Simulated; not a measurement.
TlBr: energy against volume

TlBr (CsCl type, Pm-3m, 28.301 Å³/atom at rest, cube axes along x, y and z) under an equal strain ε along all three axes. LDA in a plane-wave DFT program (PAW, default set), 420 eV, 9×9×9 Γ-centred mesh, Fermi-Dirac smearing 0.05 eV; ions are relaxed within the symmetry of each cell.

Here V stands for volume and E for E less E0.

| volume (Å³/atom) | E less E0 (meV/atom) | pressure (GPa) |
|---|---|---|
| 25.830 | ? | ? |
| 26.637 | 11.52 | 2.37 |
| 27.047 | 6.33 | 1.70 |
| 27.461 | 2.75 | 1.09 |
| 27.879 | 0.66 | 0.52 |
| 28.301 | 0.00 | -0.01 |
| 28.728 | 0.67 | -0.49 |
| 29.159 | 2.59 | -0.93 |
| 29.594 | 5.69 | -1.34 |
| 30.033 | 9.90 | -1.72 |

Q: Using the third-order Birch-Murnaghan form, a cubic in V^(-2/3), estimate the missing E at V = 25.830 from the other rows, showing the fit.

A: With u = V^(-2/3) - 0.1077, the rows have u = 0.0044183, 0.0032824, 0.0021641, 0.0010632, -0.0000207, -0.0010904, -0.0021435, -0.0031804, -0.0042015. Least squares gives E = -0.001 + 11.1·u + 575236·u² + 2801546·u³. Residuals (row less fit): 0.001, -0.002, 0.005, -0.004, 0.001, 0.003, -0.001, -0.002, 0.001; standard error 0.003 (degrees of freedom: 5). Its minimum lies at u = -0.0000096, so V0 = (0.1076904)^(-3/2) = 28.30. There d²E/du² = 1150000 and d³E/du³ = 1.681e7, so B0 = (4/9) × 28.30^(-7/3) × 1150000 × 0.160218 = 33.6 GPa (the last factor turns the table's units into GPa). At the withheld row, u = 0.0067415, so E = -0.001 + 11.1 × 0.0067415 + 575236 × 0.0067415² + 2801546 × 0.0067415³ = 27.075 meV/atom. The calculation gives 27.10 meV/atom, 0.025 meV/atom above the prediction (0.1 % of the range of E in the table). The row lies outside the fitted rows, so this is an extrapolation. The fitted rows scatter only by rounding.

The primitive cell can neither tilt nor turn polar against its symmetry, as such crystals can under strain. Other structures, which can take over under pressure, weren't tried. Rows are the converged runs of the series near zero and its far end; series whose fitted rows scatter by over a few per cent of the range, as at a crossing or softening among them, aren't shown in this form.
